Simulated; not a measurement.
Cell and atoms of amorphous Hf$_{10}$Al$_{10}$O$_{35}$:

```
CELL_PARAMETERS angstrom
      8.87194    -0.29570    -0.22430
     -0.29570     8.86651     0.36994
     -0.22430     0.36994     8.43086
ATOMIC_POSITIONS crystal
  Hf 0.26277 0.08661 0.37676
  Hf 0.62396 0.86756 0.54270
  Hf 0.40999 0.49533 0.44629
  Hf 0.78022 0.45764 0.50879
  Hf 0.09371 0.42863 0.22408
  Hf 0.01549 0.78048 0.42857
  Hf 0.12487 0.45871 0.74510
  Hf 0.79105 0.09697 0.25357
  Hf 0.97289 0.15829 0.58234
  Hf 0.55461 0.57648 0.78869
  Al 0.56191 0.16489 0.67676
  Al 0.45721 0.90283 0.92121
  Al 0.45474 0.21568 0.02571
  Al 0.83184 0.98731 0.89838
  Al 0.24700 0.75363 0.13172
  Al 0.11042 0.14367 0.99509
  Al 0.09584 0.86053 0.77703
  Al 0.64517 0.78717 0.16010
  Al 0.66048 0.43478 0.12808
  Al 0.89227 0.66021 0.04985
  O  0.51660 0.79986 0.76406
  O  0.68268 0.62902 0.01250
  O  0.62866 0.93071 0.30389
  O  0.72793 0.64121 0.63040
  O  0.86291 0.93608 0.48105
  O  0.28882 0.11852 0.11173
  O  0.04122 0.18257 0.33349
  O  0.66447 0.94091 0.00533
  O  0.17554 0.87587 0.27910
  O  0.30559 0.31593 0.32742
  O  0.09091 0.62560 0.06160
  O  0.92500 0.08837 0.06512
  O  0.48264 0.71026 0.46623
  O  0.25381 0.59087 0.29521
  O  0.86712 0.44446 0.12730
  O  0.13396 0.34693 0.97183
  O  0.91717 0.80965 0.88642
  O  0.85032 0.76137 0.22607
  O  0.90957 0.36097 0.69381
  O  0.13989 0.96903 0.56390
  O  0.03585 0.06310 0.81216
  O  0.16588 0.29480 0.60950
  O  0.73735 0.06615 0.71155
  O  0.46133 0.11113 0.85467
  O  0.34553 0.52432 0.68801
  O  0.24783 0.86452 0.92278
  O  0.46716 0.06079 0.52143
  O  0.61125 0.49211 0.32026
  O  0.57631 0.36740 0.63190
  O  0.62436 0.22420 0.15279
  O  0.98144 0.53862 0.40957
  O  0.07729 0.68785 0.66530
  O  0.44607 0.76987 0.10422
  O  0.78930 0.24030 0.43403
  O  0.49972 0.41154 0.97256
```

Methods: PBE, scalar-relativistic without spin-orbit coupling; r2SCAN, scalar-relativistic without spin-orbit coupling. Neutral PBE cell, which sets geometry, pressure and energy: sampling: a 2×2×2 Γ-centred mesh; Fermi-Dirac width 0.02 eV; no spin polarisation.

A CHGNet melt-quench gave the starting glass, which DFT then relaxed. O atoms were pushed apart under 1.9 Å during the dynamics, to hinder bonds among them. The hot cell started wider than the set density and was brought back towards it in steps. It is the lowest in DFT energy of 2 quenches. It is a model cell: composition and starting density were chosen by hand, and all elements were melted together. No dispersion term was used. A short ab initio anneal came between quench and relaxation. Its density started from a set value of 6.57 and ended at 6.57 g/cm³. The quench (nominally 380 K/ps over its main leg) was far faster than any real one, so the model tends to hold more defects than a real film. A cell of this size samples the disorder only roughly. The volume was held where the preparation left it and the shape relaxed.

Problem. Give the pressure, the energy against reference phases and the spacing of the highest filled and lowest empty levels.

Solution. 
The pressure on a 2×2×2 Γ-centred mesh is -3.11 GPa and the largest force and stress component on that mesh (the relaxation ran on one k-point at (1/4, 1/4, 1/4)) comes out as 0.03 eV/Å and 3.2 GPa. The energy relative to HfO2 (P2_1/c) + corundum (lowest mix at this level among the phases computed, not always the ambient ones) is 0.174 eV/atom, the level gap on a 2×2×2 Γ-centred mesh (PBE) comes out as 3.97 eV and the level gap at the zone centre (PBE) comes out as 3.97 eV. The level gap at the zone centre (r2SCAN) comes out as 4.47 eV and the distance between the nearest levels spread over more than a fifth of the atoms or a third of the atoms of their main element (six at least) (PBE, zone centre) is 4.08 eV.

Problem. At PBE and the zone centre, how localised are the states just below and above the Fermi level (participation number: the atoms over which a state spreads)?

Solution. The highest filled state is spread over 5.3 atoms' worth, largest on O33, with weights by element (charge in smoothed Voronoi cells) O 0.95, Hf 0.04, Al 0.01. The lowest empty state is spread over 35.6 atoms' worth, largest on Hf10, with weights by element (charge in smoothed Voronoi cells) O 0.56, Hf 0.32, Al 0.12.

At PBE the levels at the filled edge of the gap are localised (band-tail or defect states).

Neighbours within Hf-Hf 3.34 Å, Hf-Al 3.00 Å, Hf-O 2.60 Å, Al-Al 2.66 Å, Al-O 2.20 Å, O-O 1.58 Å count as bonded. Two cations that share two anions don't count as bonded, nor two that share one unless they lie closer than Hf-Hf 3.25 Å, Hf-Al 2.92 Å, Al-Al 2.59 Å.
